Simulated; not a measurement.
Base system: In2HgTe4 (space group I-4, No. 82; a = 6.2314 Å, c = 12.4046 Å).

Level of theory: PBEsol (PAW; 420 eV plane waves; scalar-relativistic without spin-orbit coupling).

Base values:

| Property | Value |
|---|---|
| Electron mass | 0.096 mₑ along c, 0.047 mₑ across (at Γ) |
| Band gap | 0.50 eV |
| Gap character | direct at Γ |
| Valence-band top at Γ | 0.00, 0.00, -0.28 eV |

One thing is altered: every lattice vector is shortened by 0.75 %; the atoms relax in the strained cell.

Question: Predict the new electron mass.

Answer: The electron mass becomes 0.10 mₑ along c, 0.045 mₑ across (at Γ) (base: 0.096 mₑ along c, 0.047 mₑ across (at Γ)).

Question: Estimate the effect on the band gap.

Answer: The band gap hardly moves (0.50 eV against 0.49 eV).

Question: What does the calculation give for the gap character after the change?

Answer: The gap character remains direct at Γ.

Question: What happens to the valence-band top at Γ?

Answer: The valence-band top at Γ (three highest levels, from the VBM) becomes 0.00, 0.00, -0.33 eV (base: 0.00, 0.00, -0.28 eV).

With Hg and Te present, leaving out spin-orbit coupling can change the band edges. Effective masses come from finite differences of ±0.01 Å⁻¹. No phonon test of stability was made.
